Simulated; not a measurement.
Hf: response to strain

Start from Hf in the hcp (Mg type) structure (space group P6_3/mmc, No. 194; a = 3.2040 Å, c = 5.0726 Å; relaxed with 0.1 eV smearing). Axes: x lies along a and z along c of the hexagonal cell.

Strains are applied to the cell and any free atomic positions relax; under biaxial strain the out-of-plane vector relaxes too.

Levels (PAW): PBE (420 eV, scalar-relativistic without spin-orbit coupling); r2SCAN (500 eV, no spin-orbit coupling).

The base cell above is that of PBE; each level relaxes its own structures.

Notes on the quantities. pressure: mean of the normal stresses, compression positive.

| case | pressure, PBE | pressure, r2SCAN |
|---|---|---|
| biaxial strain −4.54 %, plane normal [001], relaxed out of plane | 6.7 GPa | 7.5 GPa |
| biaxial strain −3.36 %, plane normal [001], relaxed out of plane | 4.9 GPa | [?] |
| biaxial strain −0.65 %, plane normal [001], relaxed out of plane | 0.9 GPa | [?] |
| biaxial strain −0.48 %, plane normal [001], relaxed out of plane | 0.7 GPa | [?] |
| biaxial strain +0.70 %, plane normal [001], relaxed out of plane | -0.9 GPa | -1.0 GPa |
| biaxial strain +3.34 %, plane normal [001], relaxed out of plane | -4.0 GPa | -4.4 GPa |
| isotropic strain −0.90 % | 3.0 GPa | 3.1 GPa |
| isotropic strain +2.29 % | -6.4 GPa | -6.7 GPa |
| uniaxial strain ε_xx = −1.40 % | 1.5 GPa | 1.6 GPa |
| uniaxial strain ε_zz = +2.00 % | -2.1 GPa | [?] |
| strain tensor (xx, yy, zz, yz, xz, xy) = (+0.57, +0.37, −0.11, −0.47, −0.59, +0.36) % | -0.8 GPa | [?] |
| strain tensor (xx, yy, zz, yz, xz, xy) = (+1.02, +0.63, −0.88, −0.54, +0.83, −0.35) % | -0.7 GPa | [?] |

**Question.** Some entries are withheld; estimate them.

**Answer.** 
- biaxial strain −3.36 %, plane normal [001], relaxed out of plane, pressure, r2SCAN: 5.4 GPa
- biaxial strain −0.65 %, plane normal [001], relaxed out of plane, pressure, r2SCAN: 1.0 GPa
- biaxial strain −0.48 %, plane normal [001], relaxed out of plane, pressure, r2SCAN: 0.7 GPa
- uniaxial strain ε_zz = +2.00 %, pressure, r2SCAN: -2.1 GPa
- strain tensor (xx, yy, zz, yz, xz, xy) = (+0.57, +0.37, −0.11, −0.47, −0.59, +0.36) %, pressure, r2SCAN: -0.9 GPa
- strain tensor (xx, yy, zz, yz, xz, xy) = (+1.02, +0.63, −0.88, −0.54, +0.83, −0.35) %, pressure, r2SCAN: -0.8 GPa

The two levels differ by at most about 0.7 GPa. They put the cases in the same order.

Stability against distortions was not tested. All final runs are without spin polarisation.
